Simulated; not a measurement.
# RuSi (model structure, started from the CsCl type, Pm-3m, No. 221, 2 atoms in the cell)

Calculation: r²SCAN (plane waves, PAW).

Settings: plane-wave cutoff 500 eV, 14×14×14 k mesh, Fermi–Dirac smearing 0.05 eV, no spin polarisation, scalar-relativistic PAW data made under PBE.

Cell (relaxed at this level):

```yaml
crystal:
  lattice:
    - [2.91314, 0.00000, 0.00000]
    - [0.00000, 2.91314, 0.00000]
    - [0.00000, 0.00000, 2.91314]
  atoms:
    - { symbol: Ru, position: [0.00000, 0.00000, 0.00000] }
    - { symbol: Si, position: [0.50000, 0.50000, 0.50000] }
```

```yaml
band_gap: none
```

Note: the relaxation could raise the start's symmetry but not lower it, so the cell can be a saddle point.

Spin–orbit coupling is not included.

The computed numbers hold no vibrational or temperature effects.

A model structure was made by putting elements into a prototype or built by hand; it is no filed structure, need not be a known phase, and can be a saddle point held by its symmetry.

The program is a first-principles code.
